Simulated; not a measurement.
Consider LaSb in the rock salt structure (space group Fm-3m, No. 225; a = 6.452 Å; relaxed with 0.1 eV smearing). Axes: x, y, z lie along the cube axes.

Computed with PBEsol (PAW, scalar-relativistic without spin-orbit coupling).

For the base:

Pressure: 0.0 GPa
Band gap: zero
Shortest interatomic distance: 3.226 Å

Modification: a pure shear with ε_xy = ε_yx = -0.0258, atoms relaxed at fixed cell.

Task: How does this affect the energy relative to the base?

Result: The energy grows by 5.0 meV/atom.

Task: How does this affect the pressure?

Result: The pressure (mean of the normal stresses, compression positive) remains 0.0 GPa.

Task: What happens to the band gap?

Result: The band gap remains zero.

Task: How does this affect the shortest interatomic distance?

Result: The shortest interatomic distance remains 3.226 Å.

With Sb present, leaving out spin-orbit coupling can change the band edges. The cells carry an imposed strain or load. Whether these cells are dynamically stable was not tested. All final runs are without spin polarisation. A zero or small gap of LaSb can be the functional's error rather than a property of the material.
